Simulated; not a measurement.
Start from SrTe in the rock salt structure (space group Fm-3m, No. 225; a = 6.719 Å). Axes: x, y, z lie along the cube axes.

Calculations: PBE (PAW; 420 eV plane waves; no SOC).

For the base:

```
Property                             Value
---------------------  -------------------
Band gap                           1.78 eV
Valence-band top at Γ  0.00, 0.00, 0.00 eV
```

It is then changed as follows: tensile biaxial strain of 1.67 % in the plane normal to [111], as in epitaxy on a mismatched substrate; the out-of-plane cell vector and the atoms relax.

Question: What does the calculation give for the band gap, energy relative to the base, valence-band top at Γ and out-of-plane strain after the change?

Answer: The band gap decreases by 0.05 eV to 1.73 eV; the energy increases by 3.6 meV/atom; the valence-band top at Γ (three highest levels, from the VBM) becomes 0.00, -0.14, -0.14 eV (base: 0.00, 0.00, 0.00 eV); the out-of-plane strain is -1.47 %.

With Te present, leaving out spin-orbit coupling can change the band edges. No phonon test of stability was made.
